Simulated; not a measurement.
# Defect calculation: Ca_B in zinc-blende BP

Computed with PBE, PAW (plane waves to 420 eV). A supercell of 64 sites (2×2×2 repeats of a cell of 8 atoms) was used; the energies come from a 2×2×2 shifted sampling of its zone. Site at the start: the B site. Finite-size correction: monopole term and site-potential alignment. Dielectric constants: PBE linear response of the host. Host gap at this level: 1.25 eV. These values are not converged in cell size to better than tenths of an eV. Levels are measured in PBE's own, too narrow, gap. Spin–orbit coupling is left out. Each state is the lowest found from its start.

Formation energies E_f are given with the Fermi level at the valence-band maximum. Chemical conditions: B-richest allowed (Δμ(B) = -0.24 eV, Δμ(Ca) = -1.41 eV, bounded by B6P (R-3m, B12P2 per primitive cell) and CaB6 (Pm-3m); only phases computed here count, gases as isolated molecules at 0 K). Reference phases: B: alpha boron, Ca: fcc Ca.

Charges with a result: +1, 0, −1. Others weren't obtained, and one of them could lie lower, also by skipping a charge.

```csv
charge,moment (μB),largest move off a lattice site (Å),image correction with alignment (eV),"E_f, B-richest allowed (eV)",above the lowest spin state (eV)
+1†,not spin-polarised,0.75,0.41,–,0.00
+1†,0.0,0.75,0.41,–,0.00
0†,quenched,0.80,0.00,6.88,0.00
−1,not spin-polarised,0.85,-0.09,7.60,0.00
```

† Not settled in this cell, so no level is given: charge +1: level within 0.1 eV of a band edge or past it; charge 0: a level filled in part.

Starting moments that weren't kept: charge +1 began with 2 μB and ended with 0.0; charge 0 began with 1 μB and ended with 0.0.

Flagged in the runs: a doubtful potential alignment, a strain field that reaches the edge of the cell.
